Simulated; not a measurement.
Wall time of one geometry of naphthalene (C10H8) on 94 threads on AMD EPYC 9R45. Gaussian bases, the program's default integral fits (for RI-MP2, def2-universal-jkfit and cc-pVTZ-RIFIT instead), an otherwise idle machine; small jobs can leave threads idle. Runs that failed, didn't converge or took under half a second are not listed.

| level/basis | basis functions | asked for | time |
|---|---|---|---|
| RI-MP2/cc-pVTZ | 412 | energy | 0.68 s |
| PBE/def2-TZVPD | 442 | energy and forces | 0.91 s |
| r2SCAN/def2-TZVPD | 442 | energy and forces | 1.1 s |
| RPA@PBE/cc-pVTZ | 412 | energy | 1.4 s |
| PBE0/def2-TZVPD | 442 | energy and forces | 1.8 s |
| wB97M-V/def2-TZVPD | 442 | energy and forces | 2.7 s |
| CCSD(T)/cc-pVDZ | 180 | energy | 3.7 s |
| CCSD(T)/cc-pVTZ | 412 | energy | 80 s |
